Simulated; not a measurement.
Base system: CdS in the zinc blende structure (space group F-43m, No. 216; a = 5.927 Å). Axes: x, y, z lie along the cube axes.

Computed with Kohn–Sham DFT with the PBE functional, run with PAW and 420 eV plane waves, scalar-relativistic without spin-orbit coupling, earlier PAW set.

Strains are applied to the cell and any free atomic positions relax; under biaxial strain the out-of-plane vector relaxes too; under stress the whole cell relaxes.

One change was made to it. Results:

| quantity | base | after |
|---|---|---|
| band gap | 1.04 eV | 1.01 eV |
| gap character | direct at Γ | direct at Γ |

Question: What was done to the base?
A) uniaxial stress, 1 GPa compression along z
B) isotropic strain −0.73 %
C) biaxial strain −2.41 %, plane normal [001], relaxed out of plane
D) isotropic strain +1.96 %
E) uniaxial strain ε_xx = −5.45 %

Answer: C, biaxial strain −2.41 %, plane normal [001], relaxed out of plane. For comparison, the band gap in the other runs: isotropic strain +1.96 % gives 0.91 eV; uniaxial strain ε_xx = −5.45 % gives 1.06 eV; isotropic strain −0.73 % gives 1.09 eV; uniaxial stress, 1 GPa compression along z gives 0.95 eV.

Stability under load was not tested beyond the relaxation. Labels are those of the standard path for the cell's own space group.
